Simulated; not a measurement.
Consider the reaction energy. Reaction: 2 Sr(BC)3 (Pm-3n) → Sr(BC)6 (Pm-3) + Sr (fcc). Negative: the products are lower in energy.

Sr(BC)6 (Pm-3), 13 atoms in the cell; this is a structure built by hand that this text hasn't matched to a measured one, k-point mesh 8×8×8 on the run's own vectors.
```
SrB6C6
1.0
    4.76496     0.00000     0.00000
    0.00000     4.76496     0.00000
    0.00000     0.00000     4.76496
Sr B C
1 6 6
Direct
  0.50000   0.50000   0.50000
  0.24029   0.00000   0.50000
  0.75971   0.00000   0.50000
  0.50000   0.24029   0.00000
  0.50000   0.75971   0.00000
  0.00000   0.50000   0.24029
  0.00000   0.50000   0.75971
  0.25298   0.50000   0.00000
  0.74702   0.50000   0.00000
  0.00000   0.25298   0.50000
  0.00000   0.74702   0.50000
  0.50000   0.00000   0.25298
  0.50000   0.00000   0.74702
```

Sr (fcc, Fm-3m), 1 atom in the cell, k-point mesh 18×18×18 on the run's own vectors. Conventional cell: a = b = c = 6.0386 Å, α = β = γ = 90.00°.

Sr(BC)3 (Pm-3n), 14 atoms in the cell; this is a structure built by hand that this text hasn't matched to a measured one, k-point mesh 8×8×8 on the run's own vectors.
```xyz
14
Lattice="4.8790 0.0000 0.0000 0.0000 4.8790 0.0000 0.0000 0.0000 4.8790" Properties=species:S:1:pos:R:3 pbc="T T T"
Sr     0.0000     0.0000     0.0000
Sr     2.4395     2.4395     2.4395
B      1.2197     0.0000     2.4395
B      3.6592     0.0000     2.4395
B      2.4395     1.2197     0.0000
B      2.4395     3.6592     0.0000
B      0.0000     2.4395     1.2197
B      0.0000     2.4395     3.6592
C      1.2197     2.4395     0.0000
C      3.6592     2.4395     0.0000
C      0.0000     1.2197     2.4395
C      0.0000     3.6592     2.4395
C      2.4395     0.0000     1.2197
C      2.4395     0.0000     3.6592
```

Computed with an electronic-structure code (plane waves, PAW), the program's default PAW set, cutoff 500 eV. The structures are at rest with PBE; other levels are single points on them. Neutral cells; Fermi-Dirac smearing of at most 0.10 eV in the solids, energies taken to zero width. The lattices are those relaxed with PBE, so at other levels the solids can be strained. A dispersion term (D3(BJ), or D4 for r2SCAN) was computed beside these levels and is taken off wherever the name lacks it. No zero-point or thermal terms. No structure search was made; lower ones may exist.

### Question
What is the computed value (r2SCAN)?

### Answer
4.08 eV, for 2 Sr(BC)3 (Pm-3n) → Sr(BC)6 (Pm-3) + Sr (fcc).

The program is a code for electronic structure.
